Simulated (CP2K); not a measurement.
A self-consistent single point of ZrSiTe (P4/nmm, 6 atoms in the cell) with CP2K.

Method of the run: LDA (Pade form), GPW, DZVP-MOLOPT-SR-GTH basis, GTH-PADE potentials (GTH_POTENTIALS) (CP2K).

The change in words: lattice scaled by 1.03; CUTOFF: 500 Ry → 300 Ry. Reference geometry:
```
ZrSiTe
1.0
    3.70634     0.00000     0.00000
    0.00000     3.70634     0.00000
    0.00000     0.00000    10.18697
Zr Si Te
2 2 2
Direct
  0.00000   0.50000   0.28990
  0.50000   0.00000   0.71010
  0.50000   0.50000   0.50000
  0.00000   0.00000   0.50000
  0.50000   0.00000   0.15561
  0.00000   0.50000   0.84439
```

Reference input (self-consistent single point, DFT LDA (Pade form), GPW, DZVP-MOLOPT-SR-GTH basis, GTH-PADE potentials (GTH_POTENTIALS)): CUTOFF = 500 Ry; REL_CUTOFF = 60 Ry; SMEAR/METHOD = FERMI_DIRAC; ELECTRONIC_TEMPERATURE = 1160.45 K; KPOINTS/SCHEME = MACDONALD 6 6 3 0.08333333333 0.08333333333 0; XC_FUNCTIONAL = PADE; Zr/BASIS_SET = DZVP-MOLOPT-SR-GTH-q12; Zr/POTENTIAL = GTH-PADE-q12; Si/BASIS_SET = DZVP-MOLOPT-SR-GTH-q4; Si/POTENTIAL = GTH-PADE-q4; Te/BASIS_SET = DZVP-MOLOPT-SR-GTH-q6; Te/POTENTIAL = GTH-PADE-q6. This run's input differs from it in these lines:

```diff
@@ -16,3 +16,3 @@
     &MGRID
-      CUTOFF 500
+      CUTOFF 300
       REL_CUTOFF 60
@@ -62,3 +62,3 @@
     &CELL
-      ABC 3.70634400 3.70634400 10.18696600
+      ABC 3.81753400 3.81753400 10.49257500
       ALPHA_BETA_GAMMA 90.00000000 90.00000000 90.00000000
```

Log, with long lists cut:

```
 SCF WAVEFUNCTION OPTIMIZATION

  Step     Update method      Time    Convergence         Total energy    Change
     1 NoMix/Diag. 0.30E+00      -     1.88405216      -119.3901575216 -1.19E+02
     2 Broy./Diag. 0.30E+00      -     0.06412535      -120.1463838987 -7.56E-01
     3 Broy./Diag. 0.30E+00      -     0.01820622      -119.3844270808  7.62E-01
     4 Broy./Diag. 0.30E+00      -     0.01983816      -119.0048686011  3.80E-01
     5 Broy./Diag. 0.30E+00      -     0.00279556      -118.9176736796  8.72E-02
     6 Broy./Diag. 0.30E+00      -     0.00094944      -118.9131825621  4.49E-03
   [... 4 lines left out ...]
    11 Broy./Diag. 0.30E+00      -     0.00000581      -118.9280950808  2.73E-05
    12 Broy./Diag. 0.30E+00      -     0.00000130      -118.9280711044  2.40E-05
    13 Broy./Diag. 0.30E+00      -     0.00000031      -118.9280799490 -8.84E-06
    14 Broy./Diag. 0.30E+00      -     0.00000004      -118.9280793719  5.77E-07
  *** SCF run converged in    14 steps ***

  Overlap energy of the core charge distribution:               0.00000000000094
  Self energy of the core charge distribution:               -228.69724395482885
  Core Hamiltonian energy:                                     48.74768993750072
  Hartree energy:                                              78.63014793740602
  Exchange-correlation energy:                                -17.60745208707148
  Electronic entropic energy:                                  -0.00122120490052
  Fermi energy:                                                 0.24000487042129

  Total energy:                                              -118.92807937192143
  Total energy (extrapolated to T->0):                       -118.92746876947118

                     Mulliken Population Analysis

   [... lines left out ...]

 STRESS| Analytical stress tensor [bar]
 STRESS|                        x                   y                   z
 STRESS|      x       -1.18243193914E+05  -7.84460545932E-06   7.02354481473E-06
 STRESS|      y       -7.84460545932E-06  -1.18243106124E+05  -6.87651734654E-06
 STRESS|      z        7.02354481473E-06  -6.87651734654E-06  -1.02897352482E+05
 STRESS| 1/3 Trace                                            -1.13127884174E+05
```

The run converged in 14 iterations. Against the reference run the free energy rises by 117 meV/atom, the pressure goes from -5.57 to -11.31 GPa and the largest force goes from 0.329 to 0.810 eV/Å.

The starting cell comes from a database of computed structures (which also holds hypothetical and non-ambient phases and stackings), without a prior relaxation at this level. Its lattice was rescaled by a random factor within 2.5 % of one. For this run, on top of that: lattice scaled by 1.03. Values carry the incompleteness of an atom-centred basis.

Cost on one core of a shared machine: roughly 50 s.
